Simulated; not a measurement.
White tin (β-Sn), relaxed (plane waves) with several semilocal functionals. Each gives its own volume and its own elastic constant C11:

```tsv
level	V0 (Å³/atom)	elastic constant C11 (GPa)	ln V0	ln C11
LDA	26.172	76.02	3.2647	4.3310
PBE	28.407	56.60	3.3466	4.0360
BLYP	31.190	46.77	3.4401	3.8452
```

Question: Fit a straight line to ln C11 against ln V0. What does it predict for PBEsol, whose volume is 26.883 Å³/atom?

Answer: With x = ln V0 and y = ln C11: means 3.35047 and 4.07073; Σ(Δx Δy) = -0.04240, Σ(Δx²) = 0.01541, so the slope is -2.75. At x = 3.2915 the line gives y = 4.07073 + (-2.75) × (3.2915 − 3.35047) = 4.2329, or 68.92 GPa. The run with PBEsol gives 68.34 GPa, -0.8 % from the line. The rows used scatter about it by up to 4.4 %, while the largest value lies 63 % above the smallest.

Measured: 75.3 GPa (measured, temperature not stated, not corrected to a static lattice; as tabulated in Blaschke (2018), arXiv:1804.01586).

The program's density-functional and Hartree–Fock values are scalar-relativistic unless marked +SOC, with PAW data made under PBE.

The program is a quantum-chemistry and plane-wave code.
